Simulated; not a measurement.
Consider a periodic stack without vacuum, theta TaN (1 0 0) on beta Ga2O3 (1 0 0) (film strained to the substrate, started from cuts of the bulks and a machine-learned relaxation): substrate slab Ga16O24, film Ta8N8, surface cells [[0, 1], [-1, 0]] and [[0, 2], [-1, 0]], film strained by +1.4 and +4.5 %, outermost planes GaO/GaO and Ta/N as cut, which need not be the usual terminations and can put a slab off its formula. Its start:

```yaml
crystal:
  lattice:
    - [5.87727, 0.00000, 0.08771]
    - [0.00000, 3.08342, -0.02383]
    - [1.51544, 1.00732, 36.36603]
  atoms:
    - { symbol: Ga, position: [0.81540, 0.90715, 0.28776] }
    - { symbol: Ga, position: [0.63334, 0.47403, 0.05938] }
    - { symbol: Ga, position: [0.29199, 0.40117, 0.30956] }
    - { symbol: Ga, position: [0.13836, 0.97786, 0.04294] }
    - { symbol: O, position: [0.08380, 0.90083, 0.31237] }
    - { symbol: O, position: [0.35898, 0.47949, 0.03498] }
    - { symbol: O, position: [0.53201, 0.89777, 0.31529] }
    - { symbol: O, position: [0.92526, 0.48023, 0.03509] }
    - { symbol: O, position: [0.62555, 0.96682, 0.08860] }
    - { symbol: O, position: [0.81507, 0.41413, 0.25940] }
    - { symbol: Ga, position: [0.11662, 0.45707, 0.12377] }
    - { symbol: Ga, position: [0.32742, 0.92327, 0.22695] }
    - { symbol: Ga, position: [0.59452, 0.95190, 0.14311] }
    - { symbol: Ga, position: [0.84692, 0.42925, 0.20540] }
    - { symbol: O, position: [0.38813, 0.45129, 0.14681] }
    - { symbol: O, position: [0.05753, 0.92963, 0.20302] }
    - { symbol: O, position: [0.82971, 0.44716, 0.14911] }
    - { symbol: O, position: [0.61220, 0.93319, 0.20048] }
    - { symbol: O, position: [0.32715, 0.41627, 0.25592] }
    - { symbol: O, position: [0.12006, 0.96380, 0.09535] }
    - { symbol: Ga, position: [0.16415, 0.85941, 0.61734] }
    - { symbol: Ga, position: [0.02888, 0.37707, 0.39327] }
    - { symbol: Ga, position: [0.65538, 0.28337, 0.64916] }
    - { symbol: Ga, position: [0.55035, 0.88190, 0.37075] }
    - { symbol: O, position: [0.37755, 0.92150, 0.65293] }
    - { symbol: O, position: [0.75697, 0.38215, 0.37025] }
    - { symbol: O, position: [0.92278, 0.88750, 0.65289] }
    - { symbol: O, position: [0.31163, 0.38482, 0.36662] }
    - { symbol: O, position: [0.02436, 0.87033, 0.42277] }
    - { symbol: O, position: [0.18940, 0.36565, 0.59074] }
    - { symbol: Ga, position: [0.50662, 0.36258, 0.45342] }
    - { symbol: Ga, position: [0.71703, 0.83108, 0.56261] }
    - { symbol: Ga, position: [0.97824, 0.85887, 0.47580] }
    - { symbol: Ga, position: [0.24094, 0.35605, 0.53622] }
    - { symbol: O, position: [0.77278, 0.35758, 0.47912] }
    - { symbol: O, position: [0.44600, 0.85433, 0.53879] }
    - { symbol: O, position: [0.22309, 0.35957, 0.48215] }
    - { symbol: O, position: [0.99664, 0.84807, 0.53417] }
    - { symbol: O, position: [0.69914, 0.32435, 0.59324] }
    - { symbol: O, position: [0.50946, 0.86923, 0.42564] }
    - { symbol: Ta, position: [0.85695, 0.89055, 0.70946] }
    - { symbol: Ta, position: [0.35804, 0.90325, 0.71028] }
    - { symbol: N, position: [0.57752, 0.89235, 0.75370] }
    - { symbol: N, position: [0.07554, 0.89427, 0.75427] }
    - { symbol: Ta, position: [0.80898, 0.38802, 0.77696] }
    - { symbol: Ta, position: [0.30825, 0.38991, 0.77763] }
    - { symbol: N, position: [0.53607, 0.38203, 0.82203] }
    - { symbol: N, position: [0.03661, 0.38320, 0.82218] }
    - { symbol: Ta, position: [0.77269, 0.87808, 0.84414] }
    - { symbol: Ta, position: [0.27277, 0.88019, 0.84515] }
    - { symbol: N, position: [0.51415, 0.87859, 0.88646] }
    - { symbol: N, position: [0.98993, 0.87982, 0.88660] }
    - { symbol: Ta, position: [0.99584, 0.37688, 0.92650] }
    - { symbol: Ta, position: [0.46910, 0.37687, 0.92593] }
    - { symbol: N, position: [0.72066, 0.39550, 0.95469] }
    - { symbol: N, position: [0.22647, 0.87191, 0.94334] }
```

The start was prepared with a machine-learned potential, and the result is one local minimum, with the in-plane cell held and forces under 0.04 eV/Å; the film can end far from its bulk form.

Level of theory: PBE (plane waves to 420 eV, PAW). No spin–orbit coupling; the runs are not spin-polarised; PBE gaps are too small against experiment. Its k-point mesh 5×8×1, Fermi–Dirac width 0.05 eV.

Question: Predict the relaxed interface.

Answer: 
- period = 35.74 Å
- gaps between the outermost planes at the two interfaces = 2.09 and 2.42 Å
- Ga–Ta contacts across the interfaces within 1.22 times the sum of covalent radii = 6, mean 3.17 Å
- O–Ta contacts across the interfaces within 1.22 times the sum of covalent radii = 2, mean 2.12 Å
